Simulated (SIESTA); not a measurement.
A self-consistent single point of CsGeI3 (Cm, 5 atoms in the cell) with SIESTA.

Method: LDA PW92, numerical atomic orbitals TZDP, PseudoDojo LDA standard norm-conserving potentials (rewritten from UPF to PSML) in SIESTA.

```yaml
crystal:
  lattice:
    - [4.36642, -4.23686, 0.00000]
    - [4.36642, 4.23686, 0.00000]
    - [-0.32524, 0.00000, 6.13785]
  atoms:
    - { symbol: Cs, position: [0.91129, 0.91129, 0.59476] }
    - { symbol: Ge, position: [0.37265, 0.37265, 0.13414] }
    - { symbol: I, position: [0.41162, 0.41162, 0.58077] }
    - { symbol: I, position: [0.91993, 0.40881, 0.09324] }
    - { symbol: I, position: [0.40881, 0.91993, 0.09324] }
```

Reference input (self-consistent single point, DFT, LDA PW92, numerical atomic orbitals TZP, PseudoDojo LDA standard norm-conserving potentials (rewritten from UPF to PSML)): XC.functional = LDA; XC.authors = PW92; potentials = PseudoDojo LDA standard; PAO.BasisSize = TZP; PAO.EnergyShift = 0.005 Ry; MeshCutoff = 350 Ry; kgrid.MonkhorstPack = 2 2 2; OccupationFunction = FD; ElectronicTemperature = 10 K; MaxSCFIterations = 150; SCF.Mixer.Method = Pulay; SCF.Mixer.Weight = 0.2. This run's input differs from it in these lines:

```diff
@@ -28,3 +28,3 @@
 XC.authors                   PW92
-PAO.BasisSize                TZP
+PAO.BasisSize                TZDP
 PAO.EnergyShift              0.005 Ry
```

Output, abridged:

```
reinit: Reading from file input.fdf

reinit: System Name: CsGeI3
reinit: System Label: siesta

POLgen: Polarization orbital for state 5p
Split-norm parameter is too small, (degenerate 2nd zeta):   0.150000
stopping program

Stopping Program from Node:    0
Stopping Program from Node:    0
```

The program stopped before any SCF iteration, while it was generating the basis: TZDP asks for a second polarization orbital, and for iodine's 5p state the split-norm of 0.15 was too small to make one distinct from the first.

The starting cell comes from a database of computed structures (which also holds hypothetical and non-ambient phases and stackings), without a prior relaxation at this level. Its lattice was rescaled by up to half a per cent. One atom was moved a little off its site on purpose.
